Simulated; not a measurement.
Start of a relaxation of (AlN)7/(GaN)7 wurtzite (11-20) superlattice on AlN:

```yaml
crystal:
  lattice:
    - [5.42176, 0.00000, 0.00000]
    - [0.00000, 5.01815, 0.00000]
    - [0.00000, 0.00000, 22.50250]
  atoms:
    - { symbol: Al, position: [0.00000, 0.00000, 0.00000] }
    - { symbol: N, position: [0.00000, 0.37600, 0.00000] }
    - { symbol: Al, position: [0.66667, 0.50000, 0.00000] }
    - { symbol: N, position: [0.66667, 0.87600, 0.00000] }
    - { symbol: Al, position: [0.50000, 0.00000, 0.06955] }
    - { symbol: N, position: [0.50000, 0.37600, 0.06955] }
    - { symbol: Al, position: [0.16667, 0.50000, 0.06955] }
    - { symbol: N, position: [0.16667, 0.87600, 0.06955] }
    - { symbol: Al, position: [0.00000, 0.00000, 0.13911] }
    - { symbol: N, position: [0.00000, 0.37600, 0.13911] }
    - { symbol: Al, position: [0.66667, 0.50000, 0.13911] }
    - { symbol: N, position: [0.66667, 0.87600, 0.13911] }
    - { symbol: Al, position: [0.50000, 0.00000, 0.20866] }
    - { symbol: N, position: [0.50000, 0.37600, 0.20866] }
    - { symbol: Al, position: [0.16667, 0.50000, 0.20866] }
    - { symbol: N, position: [0.16667, 0.87600, 0.20866] }
    - { symbol: Al, position: [0.00000, 0.00000, 0.27821] }
    - { symbol: N, position: [0.00000, 0.37600, 0.27821] }
    - { symbol: Al, position: [0.66667, 0.50000, 0.27821] }
    - { symbol: N, position: [0.66667, 0.87600, 0.27821] }
    - { symbol: Al, position: [0.50000, 0.00000, 0.34776] }
    - { symbol: N, position: [0.50000, 0.37600, 0.34776] }
    - { symbol: Al, position: [0.16667, 0.50000, 0.34776] }
    - { symbol: N, position: [0.16667, 0.87600, 0.34776] }
    - { symbol: Al, position: [0.00000, 0.00000, 0.41732] }
    - { symbol: N, position: [0.00000, 0.37600, 0.41732] }
    - { symbol: Al, position: [0.66667, 0.50000, 0.41732] }
    - { symbol: N, position: [0.66667, 0.87600, 0.41732] }
    - { symbol: Ga, position: [0.50000, 0.00000, 0.48875] }
    - { symbol: N, position: [0.50000, 0.37600, 0.48875] }
    - { symbol: Ga, position: [0.16667, 0.50000, 0.48875] }
    - { symbol: N, position: [0.16667, 0.87600, 0.48875] }
    - { symbol: Ga, position: [0.00000, 0.00000, 0.56205] }
    - { symbol: N, position: [0.00000, 0.37600, 0.56205] }
    - { symbol: Ga, position: [0.66667, 0.50000, 0.56205] }
    - { symbol: N, position: [0.66667, 0.87600, 0.56205] }
    - { symbol: Ga, position: [0.50000, 0.00000, 0.63535] }
    - { symbol: N, position: [0.50000, 0.37600, 0.63535] }
    - { symbol: Ga, position: [0.16667, 0.50000, 0.63535] }
    - { symbol: N, position: [0.16667, 0.87600, 0.63535] }
    - { symbol: Ga, position: [0.00000, 0.00000, 0.70866] }
    - { symbol: N, position: [0.00000, 0.37600, 0.70866] }
    - { symbol: Ga, position: [0.66667, 0.50000, 0.70866] }
    - { symbol: N, position: [0.66667, 0.87600, 0.70866] }
    - { symbol: Ga, position: [0.50000, 0.00000, 0.78196] }
    - { symbol: N, position: [0.50000, 0.37600, 0.78196] }
    - { symbol: Ga, position: [0.16667, 0.50000, 0.78196] }
    - { symbol: N, position: [0.16667, 0.87600, 0.78196] }
    - { symbol: Ga, position: [0.00000, 0.00000, 0.85527] }
    - { symbol: N, position: [0.00000, 0.37600, 0.85527] }
    - { symbol: Ga, position: [0.66667, 0.50000, 0.85527] }
    - { symbol: N, position: [0.66667, 0.87600, 0.85527] }
    - { symbol: Ga, position: [0.50000, 0.00000, 0.92857] }
    - { symbol: N, position: [0.50000, 0.37600, 0.92857] }
    - { symbol: Ga, position: [0.16667, 0.50000, 0.92857] }
    - { symbol: N, position: [0.16667, 0.87600, 0.92857] }
```

Computed with PBE (plane waves to 420 eV, PAW). No spin–orbit coupling. Its k-point mesh 5×5×1, Fermi–Dirac width 0.01 eV.

Held fixed: cell quantities a, b, angles; free forces relaxed under 0.02 eV/Å.

Q: What does it relax into, and how much energy is released?

A: The energy falls by 0.536 eV, and the end has space group Pmc2_1, which the start had and the run cannot lower.

```yaml
crystal:
  lattice:
    - [5.42176, 0.00000, 0.00000]
    - [0.00000, 5.01815, 0.00000]
    - [0.00000, 0.00000, 22.48815]
  atoms:
    - { symbol: Al, position: [0.99909, 0.99619, 0.00008] }
    - { symbol: N, position: [0.99714, 0.37390, 0.00103] }
    - { symbol: Al, position: [0.66757, 0.49619, 0.00008] }
    - { symbol: N, position: [0.66953, 0.87390, 0.00103] }
    - { symbol: Al, position: [0.49967, 0.99486, 0.06960] }
    - { symbol: N, position: [0.49954, 0.37567, 0.06934] }
    - { symbol: Al, position: [0.16699, 0.49486, 0.06960] }
    - { symbol: N, position: [0.16713, 0.87567, 0.06934] }
    - { symbol: Al, position: [0.00006, 0.99427, 0.13901] }
    - { symbol: N, position: [0.99994, 0.37578, 0.13911] }
    - { symbol: Al, position: [0.66661, 0.49427, 0.13901] }
    - { symbol: N, position: [0.66673, 0.87578, 0.13911] }
    - { symbol: Al, position: [0.50007, 0.99426, 0.20866] }
    - { symbol: N, position: [0.49996, 0.37581, 0.20866] }
    - { symbol: Al, position: [0.16660, 0.49426, 0.20866] }
    - { symbol: N, position: [0.16671, 0.87581, 0.20866] }
    - { symbol: Al, position: [0.00006, 0.99427, 0.27831] }
    - { symbol: N, position: [0.99994, 0.37578, 0.27821] }
    - { symbol: Al, position: [0.66661, 0.49427, 0.27831] }
    - { symbol: N, position: [0.66673, 0.87578, 0.27821] }
    - { symbol: Al, position: [0.49967, 0.99486, 0.34772] }
    - { symbol: N, position: [0.49954, 0.37567, 0.34797] }
    - { symbol: Al, position: [0.16699, 0.49486, 0.34772] }
    - { symbol: N, position: [0.16713, 0.87567, 0.34797] }
    - { symbol: Al, position: [0.99909, 0.99619, 0.41724] }
    - { symbol: N, position: [0.99714, 0.37390, 0.41628] }
    - { symbol: Al, position: [0.66757, 0.49619, 0.41724] }
    - { symbol: N, position: [0.66953, 0.87390, 0.41628] }
    - { symbol: Ga, position: [0.50196, 0.99742, 0.48862] }
    - { symbol: N, position: [0.50826, 0.38523, 0.48778] }
    - { symbol: Ga, position: [0.16470, 0.49742, 0.48862] }
    - { symbol: N, position: [0.15841, 0.88523, 0.48778] }
    - { symbol: Ga, position: [0.00178, 0.99783, 0.56187] }
    - { symbol: N, position: [0.00632, 0.38330, 0.56210] }
    - { symbol: Ga, position: [0.66488, 0.49783, 0.56187] }
    - { symbol: N, position: [0.66034, 0.88330, 0.56210] }
    - { symbol: Ga, position: [0.50122, 0.99839, 0.63537] }
    - { symbol: N, position: [0.50612, 0.38326, 0.63531] }
    - { symbol: Ga, position: [0.16544, 0.49839, 0.63537] }
    - { symbol: N, position: [0.16055, 0.88326, 0.63531] }
    - { symbol: Ga, position: [0.00116, 0.99846, 0.70866] }
    - { symbol: N, position: [0.00608, 0.38325, 0.70866] }
    - { symbol: Ga, position: [0.66551, 0.49846, 0.70866] }
    - { symbol: N, position: [0.66059, 0.88325, 0.70866] }
    - { symbol: Ga, position: [0.50122, 0.99839, 0.78194] }
    - { symbol: N, position: [0.50612, 0.38326, 0.78201] }
    - { symbol: Ga, position: [0.16544, 0.49839, 0.78194] }
    - { symbol: N, position: [0.16055, 0.88326, 0.78201] }
    - { symbol: Ga, position: [0.00178, 0.99783, 0.85545] }
    - { symbol: N, position: [0.00632, 0.38330, 0.85522] }
    - { symbol: Ga, position: [0.66488, 0.49783, 0.85545] }
    - { symbol: N, position: [0.66034, 0.88330, 0.85522] }
    - { symbol: Ga, position: [0.50196, 0.99742, 0.92870] }
    - { symbol: N, position: [0.50826, 0.38523, 0.92954] }
    - { symbol: Ga, position: [0.16470, 0.49742, 0.92870] }
    - { symbol: N, position: [0.15841, 0.88523, 0.92954] }
```
